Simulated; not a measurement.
No gap correction and no spin-orbit coupling; mid-gap values are interpolated between computed energies.

A. BN (P6_3/mmc, layered with N above N, not the ambient stacking of B above N, 4 atoms a cell, 9.7 Å³ an atom), along the normal of (110)
B. TeO$_{2}$ (P4_32_12, paratellurite, 12 atoms a cell, 14.9 Å³ an atom), along the normal of (001)
C. SiO₂ (P3_121, 9 atoms a cell, 12.6 Å³ an atom), along the normal of (001)

Q: Put the candidates in order of mid-gap decay constant of the slowest evanescent state, lowest first, for r2SCAN.

A: A (0.33 1/Å), B (0.38 1/Å), C (0.51 1/Å)
